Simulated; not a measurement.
Cubic perovskite BaMoO3 was calculated with r²SCAN (PAW).

Numerical settings: plane-wave cutoff 560 eV, 14×14×14 k mesh, Fermi–Dirac smearing 0.05 eV, no spin polarisation, scalar-relativistic PAW data made under PBE.

Pressure at four volumes; x = ln(V/13.171 Å³). One pressure is withheld.

```
V (Å³/atom)        x  P (GPa)
-----------  -------  -------
12.380       -0.0619    13.79
13.171        0.0000     0.00
13.698        0.0392    -6.95
13.961        0.0583        ?
```

**Question.** Pass a parabola P(x) through the three rows shown, estimate the bulk modulus and its pressure derivative near zero pressure, and predict the withheld pressure.

**Answer.** Slopes between the rows: (0.00 − (13.79))/(0.0000 − (-0.0619)) = -222.78 and (-6.95 − (0.00))/(0.0392 − (0.0000)) = -177.30 GPa. Their difference over the span 0.1011 is c = 45.48/0.1011 = 449.9 GPa, so P(x) = 13.79 + (-222.78)(x − (-0.0619)) + 449.9 (x − (-0.0619))(x − (0.0000)). At the middle row B = −dP/dx = −[-222.78 + 449.9 × 0.0619] = 194.9 GPa, and B′ = dB/dP = 2c/B = 4.6. At x = 0.0583 the parabola gives -9.84 GPa; the run gives -9.88 GPa. The Birch–Murnaghan fit to the energies at all volumes has B0 = 194 GPa and B′ = 4.6.

Note: the run has no spin polarisation, so it can have missed a magnetic state; the relaxation could not lower the start's symmetry, so the cell can be a saddle point above a distorted one; functionals without U or exact exchange can leave correlated insulators metallic, so the missing gap need not be real.

Spin–orbit coupling is not included.
